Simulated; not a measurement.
A periodic model of amorphous Zr26O54 on rock-salt TiN (111): Atoms 1 to 72 are the crystal's; the lateral cell is the crystal's, and c was relaxed. No test for moments was run.

```
CELL_PARAMETERS angstrom
      9.00904     0.00000     0.00000
      0.00000    10.40274     0.00000
      0.00000     0.00000    19.27036
ATOMIC_POSITIONS crystal
  N  0.17020 0.07104 0.01952
  N  0.99103 0.33065 0.01637
  N  0.17448 0.57944 0.01231
  N  0.98385 0.83008 0.01852
  N  0.48693 0.08459 0.01140
  N  0.33477 0.33197 0.02410
  N  0.49339 0.58660 0.02332
  N  0.33620 0.82857 0.01929
  N  0.83164 0.08651 0.01833
  N  0.66529 0.32608 0.01066
  N  0.83699 0.58661 0.01392
  N  0.66812 0.83275 0.02434
  N  0.99789 0.99923 0.14163
  N  0.16421 0.24705 0.14118
  N  0.99706 0.49853 0.13974
  N  0.16285 0.74975 0.14215
  N  0.33298 0.99916 0.14228
  N  0.49934 0.24802 0.14163
  N  0.33061 0.49854 0.14173
  N  0.49931 0.75121 0.14247
  N  0.66467 0.00097 0.14237
  N  0.83068 0.24838 0.14022
  N  0.66660 0.49905 0.14041
  N  0.83216 0.74885 0.14304
  N  0.16500 0.41626 0.26815
  N  0.99983 0.16444 0.26979
  N  0.16686 0.91760 0.27031
  N  0.99636 0.66447 0.27063
  N  0.49885 0.41742 0.26842
  N  0.33506 0.16660 0.27114
  N  0.49982 0.91996 0.27092
  N  0.33182 0.66690 0.26619
  N  0.83294 0.41505 0.26786
  N  0.66520 0.16556 0.27186
  N  0.83087 0.91533 0.27337
  N  0.66891 0.66776 0.26802
  Ti 0.00489 0.16442 0.07404
  Ti 0.17099 0.41085 0.07734
  Ti 0.99698 0.66762 0.07894
  Ti 0.15302 0.90957 0.07531
  Ti 0.32711 0.16263 0.07837
  Ti 0.49733 0.42163 0.07804
  Ti 0.32722 0.66686 0.07930
  Ti 0.50266 0.91423 0.07737
  Ti 0.66003 0.16278 0.07709
  Ti 0.82563 0.41453 0.07501
  Ti 0.65902 0.66533 0.07803
  Ti 0.83100 0.92398 0.07680
  Ti 0.16526 0.08054 0.20634
  Ti 0.99819 0.33388 0.20337
  Ti 0.16384 0.58132 0.20535
  Ti 0.99810 0.83197 0.20745
  Ti 0.50084 0.08463 0.20896
  Ti 0.33205 0.33120 0.20506
  Ti 0.49965 0.58173 0.20404
  Ti 0.33058 0.83553 0.20568
  Ti 0.83083 0.08272 0.20653
  Ti 0.66618 0.33224 0.20621
  Ti 0.83216 0.58073 0.20585
  Ti 0.66913 0.83590 0.20741
  Ti 0.99961 0.99276 0.33113
  Ti 0.17049 0.25302 0.32693
  Ti 0.99646 0.49567 0.32978
  Ti 0.16736 0.75058 0.32692
  Ti 0.33185 0.00031 0.33259
  Ti 0.50129 0.25600 0.33161
  Ti 0.33418 0.50359 0.32723
  Ti 0.50111 0.74888 0.32435
  Ti 0.66632 0.99983 0.33610
  Ti 0.83164 0.25094 0.32787
  Ti 0.66644 0.50305 0.32738
  Ti 0.83087 0.74738 0.33545
  Zr 0.72570 0.46995 0.69566
  Zr 0.83357 0.22017 0.93903
  Zr 0.00061 0.39997 0.60689
  Zr 0.63795 0.72578 0.79094
  Zr 0.45767 0.13990 0.50640
  Zr 0.47271 0.76515 0.48170
  Zr 0.81111 0.75878 0.94918
  Zr 0.01159 0.17549 0.46599
  Zr 0.29569 0.42498 0.49956
  Zr 0.01893 0.49805 0.94692
  Zr 0.94965 0.95888 0.78083
  Zr 0.12796 0.20725 0.83737
  Zr 0.10701 0.69460 0.48284
  Zr 0.49613 0.94818 0.62837
  Zr 0.12531 0.92325 0.59756
  Zr 0.32562 0.98321 0.94780
  Zr 0.38529 0.65480 0.93045
  Zr 0.30752 0.86351 0.78156
  Zr 0.28177 0.23435 0.66291
  Zr 0.83013 0.10808 0.63128
  Zr 0.74791 0.73108 0.59089
  Zr 0.47992 0.27585 0.94649
  Zr 0.36786 0.47166 0.79144
  Zr 0.58286 0.07952 0.79048
  Zr 0.71608 0.45308 0.48727
  Zr 0.99989 0.60795 0.78743
  O  0.94413 0.09325 0.86481
  O  0.06481 0.21799 0.64638
  O  0.23468 0.83858 0.51805
  O  0.72548 0.92464 0.61806
  O  0.00791 0.81274 0.39656
  O  0.80609 0.30143 0.66223
  O  0.29487 0.18305 0.89818
  O  0.77947 0.07662 0.73981
  O  0.98132 0.33972 0.87764
  O  0.97657 0.05358 0.54643
  O  0.97467 0.76678 0.56393
  O  0.76786 0.55090 0.79194
  O  0.67430 0.34223 0.39112
  O  0.83079 0.56606 0.39338
  O  0.54038 0.88608 0.73892
  O  0.78972 0.51499 0.59020
  O  0.59213 0.70574 0.89697
  O  0.07529 0.50739 0.52130
  O  0.98280 0.96835 0.67584
  O  0.00448 0.32702 0.38785
  O  0.71412 0.67859 0.68928
  O  0.87641 0.30905 0.51897
  O  0.15690 0.08428 0.38950
  O  0.28396 0.87750 0.67156
  O  0.22067 0.23447 0.49828
  O  0.07760 0.78406 0.76995
  O  0.34126 0.82491 0.38807
  O  0.26085 0.39548 0.60810
  O  0.41070 0.66757 0.78557
  O  0.65243 0.82937 0.39015
  O  0.50069 0.58727 0.38375
  O  0.32656 0.61708 0.49799
  O  0.31480 0.07650 0.59198
  O  0.16751 0.02983 0.78832
  O  0.44173 0.45034 0.88643
  O  0.93836 0.64324 0.88694
  O  0.17083 0.53155 0.84069
  O  0.51477 0.76539 0.58980
  O  0.51623 0.36690 0.51061
  O  0.98837 0.50497 0.69624
  O  0.66492 0.64920 0.49932
  O  0.45393 0.13029 0.71389
  O  0.49420 0.09989 0.39638
  O  0.33181 0.34862 0.38965
  O  0.84794 0.09056 0.39415
  O  0.16121 0.58420 0.38682
  O  0.23738 0.31212 0.76141
  O  0.51621 0.42370 0.71784
  O  0.49832 0.95428 0.50897
  O  0.79376 0.84837 0.83274
  O  0.44338 0.97666 0.85042
  O  0.60665 0.13849 0.58397
  O  0.26744 0.80621 0.88706
  O  0.64120 0.20014 0.87248
```

The numbers are results of PBE, scalar-relativistic without spin-orbit coupling (plane waves to 420 eV, PAW), not measurements.

The film was packed at random, melted and quenched on the CHGNet potential while the crystal's atoms were held, annealed with the faces free, and all was then relaxed with DFT. O and N atoms were pushed apart under 1.9 Å during the dynamics, to hinder bonds among them. The hot cell started wider than the set density and was brought back towards it in steps. It is the lowest in DFT energy of 8 quenches. It is a model cell: composition and starting density were chosen by hand. No dispersion term was used.

Cut-offs for bonds: N-N 1.70 Å, N-Ti 2.42 Å, N-Zr 2.72 Å, N-O 1.64 Å, Ti-Ti 3.12 Å, Ti-Zr 3.27 Å, Ti-O 2.38 Å, Zr-Zr 3.41 Å, Zr-O 2.66 Å, O-O 1.58 Å. Two cations that share two anions don't count as bonded, nor two that share one unless they lie closer than Ti-Ti 3.04 Å, Ti-Zr 3.18 Å, Zr-Zr 3.32 Å.

Which bonds join crystal and film, and how many per nm² of interface (two interfaces a cell)?

Ti-O: 36 (19.2 per nm²), N-Zr: 18 (9.6 per nm²).

Give the coordination and bond lengths of the film's atoms.


```json
{
 "Mean coordination of Zr by anions": "6.08 (5 with 5, 16 with 6, 3 with 7, 2 with 8); 2 close contacts or bonds to cations besides",
 "Mean coordination of O": "3.26 (1 with 2, 38 with 3, 15 with 4)",
 "Mean Zr-O bond": "2.157 Å (spread 0.126 Å, 140 counted)",
 "Mean Zr-Zr close contact": "3.291 Å (spread 0.000 Å, 1 counted)",
 "Bond angle at Zr": "mean 102.8°, spread 29.4°",
 "Bond angle at O": "mean 112.6°, spread 21.1°"
}
```
